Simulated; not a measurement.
Base system: FeO in the rock salt structure (space group Fm-3m, No. 225; ferromagnetic).

```cif
data_Fe4O4
_chemical_formula_sum 'O4 Fe4'
_space_group_name_H-M_alt 'Fm-3m'
_space_group_IT_number 225
_space_group_name_Hall '-F 4 2 3'
_cell_length_a 4.30895
_cell_length_b 4.30895
_cell_length_c 4.30895
_cell_angle_alpha 90.000
_cell_angle_beta 90.000
_cell_angle_gamma 90.000
loop_
_atom_site_label
_atom_site_type_symbol
_atom_site_symmetry_multiplicity
_atom_site_Wyckoff_symbol
_atom_site_fract_x
_atom_site_fract_y
_atom_site_fract_z
_atom_site_occupancy
O1 O 4 a 0.00000 0.00000 0.00000 1
Fe1 Fe 4 b 0.50000 0.50000 0.50000 1
```
(The calculation used a cell of 2 atoms; values per cell refer to that cell.)

Calculations: PBE (PAW, no spin-orbit coupling).

For the base:

```
Quantity               Value
-------------------  -------
Lattice parameter a  4.309 Å
```

Perturbation: the non-magnetic state is imposed and the cell is relaxed again.

### Question
What does the calculation give for the lattice parameter a after the change?

### Answer
The lattice parameter a drops by 0.217 Å (4.309 Å → 4.092 Å).

### Question
What does the calculation give for the energy relative to the base after the change?

### Answer
The energy goes up by 0.58 eV/atom.

The magnetic state is the one reached from the starting moments; the real material's order can differ, and small cells can't hold many antiferromagnetic ones. Whether these cells are dynamically stable was not tested. No Hubbard U is applied, and correlation can decide whether such a compound is a metal. Spin-polarised in the final run: base; the other runs are not. In its common phase, real FeO is an antiferromagnetic insulator at low temperature.
